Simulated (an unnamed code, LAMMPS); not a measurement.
**Random Si-Ge alloy, 5x5x5 cubic cells, lattice parameter by Vegard's rule**

Cell 28.57 × 28.57 × 28.57 Å, Si161Ge839, 1000 atoms. Prepared with Tersoff's 1989 multicomponent potential (SiCGe.tersoff) (LAMMPS): minimisation of the atoms in a fixed cell, which is stretched for this potential (pressure -3.5 GPa). The DFT steps keep the same cell, where PBE's pressure is only -0.2 GPa. 

That structure was relaxed on with PBE, support functions at accuracy medium on the grid of 370 eV run with the unnamed code. Basis: localised support functions (accuracy medium) on a full density matrix. k-points: zone centre alone; occupations: Fermi-Dirac, 0.020 eV; spin polarisation not allowed. Scalar-relativistic, no spin-orbit coupling.

Problem. What does DFT change in the classical structure?

Solution. The energy falls by 0.4 meV an atom over 3 steps; atoms move by 0.015 Å root mean square, 0.04 Å at most.
| quantity | classical minimum | after DFT steps |
|---|---|---|
| 4-fold atoms (%) | 100.0 | 100.0 |
| spread of bond angles (°) | 0.7 | 1.0 |
